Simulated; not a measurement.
Base system: CdI$_{2}$ in the CdI2 type structure (space group P-3m1, No. 164; layered, stacked along the Cartesian z axis).

```
CELL_PARAMETERS angstrom
      4.15270     0.00000     0.00000
     -2.07635     3.59635     0.00000
      0.00000     0.00000     6.55084
ATOMIC_POSITIONS crystal
  Cd 0.00000 0.00000 0.00000
  I  0.66667 0.33333 0.26119
  I  0.33333 0.66667 0.73881
```

Cartesian axes are those of the cell as printed.

Method: plane-wave PAW DFT at the PBEsol-D3(BJ) level (unnamed code 420 eV), scalar-relativistic without spin-orbit coupling.

It is then changed as follows: the cell is compressed by 2.00 % along x with no lateral relaxation; the atoms relax in the strained cell.

Question: Predict the stress tensor and what it implies for the stiffness.

Answer: Stress of the strained cell less that of the base (GPa, compression positive):
```
   1.07    0.00    0.00
   0.00    0.38    0.07
   0.00    0.07    0.31
```

Then −Δσ_ii/ε with ε = -0.0200 gives secant stiffness values (nonlinear terms included at this strain): C11 ≈ 54 GPa, C12 ≈ 19 GPa and C13 ≈ 16 GPa.

Stability against distortions was not tested.
